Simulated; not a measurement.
Results of r²SCAN-D4 (plane waves, PAW) for wurtzite ZnTe (metastable phase).

Settings: plane-wave cutoff 560 eV, 12×12×6 k mesh (along the axes of the cell as run), Fermi–Dirac smearing 0.01 eV, scalar-relativistic PAW data made under PBE.

Energies at three volumes about the minimum:

```json
[
 {"V (Å³/atom)": "27.655", "E − E_lowest (meV/atom)": "1.87"},
 {"V (Å³/atom)": "28.219", "E − E_lowest (meV/atom)": "0.00"},
 {"V (Å³/atom)": "28.783", "E − E_lowest (meV/atom)": "1.74"}
]
```

Problem. Fit a parabola by hand: where is the minimum, and what is the bulk modulus?

Solution. Slopes: (0.00 − 1.87)/(28.219 − 27.655) = -3.316 and (1.74 − 0.00)/(28.783 − 28.219) = 3.085 meV/Å³. Curvature E″ = 2 × (3.085 − (-3.316))/(28.783 − 27.655) = 11.349 meV/Å⁶. From the middle of the first interval, the slope vanishes at V0 = 27.9370 − (-3.316)/11.349 = 28.229 Å³/atom. B = V0 E″ = 28.229 × 11.349 meV/Å³ × 0.1602 GPa per meV/Å³ = 51.3 GPa. The full Birch–Murnaghan fit to all volumes gives V0 = 28.219 Å³/atom and B0 = 51.1 GPa.

Shape and atoms are relaxed at each volume.

Note: the bulk modulus comes from volumes at which shape and atoms were relaxed.
